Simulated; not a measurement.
We look at the energy of configuration A over configuration B. The value is E(A) − E(B).

Cell A: a stack of composition C13H25MoN19Si24 on the in-plane vectors of Mo (bcc, Im-3m) (110), but not a cut of that crystal, 82 atoms, rectangular cell of 9.48 × 8.94 Å (84.8 Å²), symmetry P1 within 0.02 Å, 10.9 Å thick under 15 Å of vacuum, so it may be strained; planes from bottom to top: C3H10N7Si6 | C10H15MoN12Si18, its two faces unlike (dipole correction applied); a model cell; spin state with PBE: run without spin, k-point mesh 4×4×1.
```xyz
82
Lattice="9.4833 0.0000 0.0000 0.0000 8.9410 0.0000 0.0000 0.0000 25.9653" Properties=species:S:1:pos:R:3 pbc="T T T"
N      0.9852     3.3958     9.4367
N      6.7554     1.5339    16.9541
C      8.5208     1.4814    14.0329
C      8.2643     3.8271    16.7340
C      5.6640     3.8573    10.3355
N      3.3251     3.4420    17.1151
N      0.9341     2.8727    12.9241
N      1.2669     2.0849    15.8474
N      3.1843     5.2060     8.7448
N      1.8448     0.3674    13.6454
C      8.2506     4.4689    13.4709
C      3.8571     0.6333    16.1897
N      6.0018     6.2341     8.7363
N      2.2476     5.5048    13.4777
N      7.9596     4.0867     8.5456
N      5.0315     5.0021    13.0240
C      4.2408     6.7508    10.8740
N      3.0232     4.0269    11.3130
C      4.2837     7.8109    13.6344
C      8.1665     2.3190    11.0425
N      6.5706     8.8747    15.1196
N      6.3043     3.1090    14.8191
N      8.2925     5.2913    10.7031
C      9.1872     6.9765    13.8110
N      5.3530     0.8206    11.3400
C      3.4650     2.7983    14.0697
C      6.8765     6.1626    15.5794
N      4.2677     5.1788    15.3619
N      5.5267     7.7637    17.6772
N      1.3094     4.8702    16.0345
C      6.9378     7.4192    12.4637
C      2.1454     7.3666    15.7471
Si     7.1244     1.5901    15.2046
Si     8.1790     5.9741    12.3874
Si     2.9485     8.6148    14.6700
Si     0.8951     1.5876    14.2075
Si     0.5948     3.4369    16.7259
Si     3.0183     2.2764    15.8617
Si     7.1824     2.8531    18.0051
Si     5.2112     7.9571    12.0007
Si     2.6312     3.7964     9.6675
Si     7.4526     4.4247    15.1592
Si     3.8663     6.0508    13.8609
Si     8.7018     2.8332    12.7988
Si     4.8873     3.8377    14.3289
Si     4.2944     6.5379     9.0476
Si     1.1739     6.1164    14.7742
Si     2.9523     5.1128    16.6880
Si     7.3643     7.4846    14.3533
Si     5.3238     6.1086    16.6545
Si     5.6580     0.2021    16.6170
Si     6.3344     2.1966    10.9197
Si     6.9275     5.0447     9.5563
Si     2.3253     3.8200    12.9289
Si     4.5309     4.9003    11.4158
Si     8.8923     3.7563     9.9881
H      8.6993     1.3679    10.8886
H      3.2165     0.4378    17.0987
H      9.7563     7.8677    13.4696
H      5.0315     3.5906     9.4678
H      1.3726     7.9521    16.3104
H      9.2998     4.6662    13.7379
H      3.1806     6.8814    11.1628
H      8.3612     0.5252    13.5206
H      7.6435     6.4337    16.3377
H      5.1223     7.9600    14.3282
H      3.6978     1.8825    13.5128
H      7.6381     8.1918    12.0831
H      8.4375     4.7707    17.2909
H      0.8576     3.0090     8.4974
H      2.9395     5.1073     7.7568
H      6.4432     6.6643     7.9266
H      7.5592     3.3555     7.9620
H      3.3223     2.6194     9.0305
H      3.9222     7.6552     8.1262
H      4.0034     3.2384    17.8457
H      4.3761     1.1317    11.2216
H      5.9724     7.7080    18.5988
H      0.9174     3.2933    18.1726
H      3.1126     6.0141    18.6091
H      5.7613     5.0025    17.6223
Mo     3.4006     7.2977    17.4847
```

Cell B: a stack of composition C13H25MoN19Si24 on the in-plane vectors of Mo (bcc, Im-3m) (110), but not a cut of that crystal, 82 atoms, rectangular cell of 9.48 × 8.94 Å (84.8 Å²), symmetry P1 within 0.02 Å, 10.8 Å thick under 15 Å of vacuum, so it may be strained; planes from bottom to top: C13H25MoN19Si24, its two faces unlike (dipole correction applied); a model cell; spin state with PBE: run without spin, k-point mesh 4×4×1.
```xyz
82
Lattice="9.4833 0.0000 0.0000 0.0000 8.9410 0.0000 0.0000 0.0000 25.9653" Properties=species:S:1:pos:R:3 pbc="T T T"
N      0.9548     3.8205     9.2446
N      6.6029     1.5105    16.4349
C      8.4238     1.6645    14.0788
C      8.4093     3.9357    16.7100
C      5.7078     3.9466    10.5291
N      3.5361     3.1953    17.4932
N      1.0416     2.8426    13.3319
N      1.2655     2.1224    16.1814
N      3.4319     4.6903     8.8104
N      1.3512     0.2843    14.0497
C      8.0035     4.4883    13.0046
C      3.6615     0.5461    16.1872
N      5.7663     6.1536     8.5501
N      2.2046     5.1674    13.9490
N      7.7336     3.9169     8.3969
N      4.9148     5.1427    13.0779
C      3.9928     6.4732    10.9172
N      2.9292     3.7418    11.4940
C      3.9167     7.7113    13.6920
C      8.4000     2.5596    11.0155
N      6.1521     8.9572    14.6201
N      6.4223     3.6253    15.1711
N      8.1273     5.4112    10.2910
C      9.7914     7.0290    11.9843
N      6.0236     2.2604    12.9545
C      3.6265     2.8540    14.4208
C      7.1704     6.3627    15.4835
N      4.3377     5.3884    15.7978
N      5.5791     7.7835    17.3131
N      1.5387     4.7843    16.7741
C      6.7315     7.2999    12.3648
C      1.9553     7.1349    15.5863
Si     6.7268     1.8269    14.6380
Si     8.1318     6.1732    11.8703
Si     2.7711     8.6046    14.7517
Si     0.6632     1.6912    14.6302
Si     0.5921     3.3646    17.1860
Si     3.0188     2.2384    16.1241
Si     6.7090     3.1160    17.1272
Si     4.9312     6.9049    12.4897
Si     2.5542     3.5256     9.7963
Si     7.9030     4.7127    14.9878
Si     3.3196     6.3058    14.6022
Si     8.9904     2.7342    12.7257
Si     4.9349     4.1460    14.5137
Si     4.1164     6.2863     9.0962
Si     1.0314     5.5088    15.2486
Si     3.2062     4.8457    17.1854
Si     7.4115     7.6656    14.1396
Si     5.7629     6.2192    16.6425
Si     5.5003     0.2354    16.2852
Si     6.8387     3.3072    11.8466
Si     6.7227     4.9758     9.3320
Si     2.4699     3.6581    13.1876
Si     4.3414     4.7280    11.4700
Si     8.8309     3.8568     9.7563
H      8.3657     1.5334    10.6277
H      3.2118     0.0918    17.0839
H     10.3966     6.9809    11.0739
H      5.3288     3.0478    10.0166
H      1.7774     7.3904    16.6336
H      9.0829     4.6382    12.7080
H      2.9530     6.7100    11.1973
H      8.4520     0.6094    13.6834
H      7.9233     6.7639    16.1917
H      5.3088     8.6385    14.0575
H      4.0514     1.9502    13.9745
H      6.9105     8.2586    11.8470
H      8.4056     4.8591    17.3262
H      1.0565     4.4142     8.4173
H      3.7640     4.2675     7.9418
H      6.1940     6.8626     7.9620
H      7.4282     3.1236     7.8430
H      3.0114     2.1663     9.3783
H      3.4595     7.3551     8.2819
H      4.4879     2.9962    17.8612
H      5.3602     1.6287    12.5059
H      5.0495     7.8578    18.1807
H      0.7115     3.0208    18.6300
H      3.5549     5.7906    18.2816
H      5.9760     5.2581    17.7658
Mo     0.3599     7.4245    13.8177
```

Plane-wave PAW calculations with the program, its PAW set soft_1, cutoff 420 eV, 500 eV for r2SCAN. The structures are at rest with PBE, within the held lattices; other levels are single points on them. Neutral cells; Fermi-Dirac smearing of at most 0.10 eV in the solids, energies taken to zero width. The lattices are those relaxed with PBE or held as stated, so at other levels the solids can be strained, which adds to the spread. Larger cells are relaxed on a coarser mesh till forces fall under 0.03 eV/Å, which some starts already meet. A dispersion term (D3(BJ), or D4 for r2SCAN) was computed beside these levels and is taken off wherever the name lacks it. Space groups of crystals are read within 0.01 Å. Static lattices, no vibrational contributions. Cells are local rest points, mostly with their start's symmetry. The d electrons get no Hubbard U. No correction for cell size.

Levels: PBE, PBE+D3(BJ), PBEsol, RPBE, r2SCAN, r2SCAN+D4.

### Question
Do the levels agree on which is lower?

### Answer
B: PBE (0.14), PBE+D3(BJ) (0.50), PBEsol (0.70), r2SCAN (0.42), r2SCAN+D4 (0.48); A: RPBE (-0.23) (values in eV; within 0.05 eV of zero counts as too close to call). The levels shown span 0.93 eV, from RPBE (-0.23) to PBEsol (0.70). They disagree on the sign.
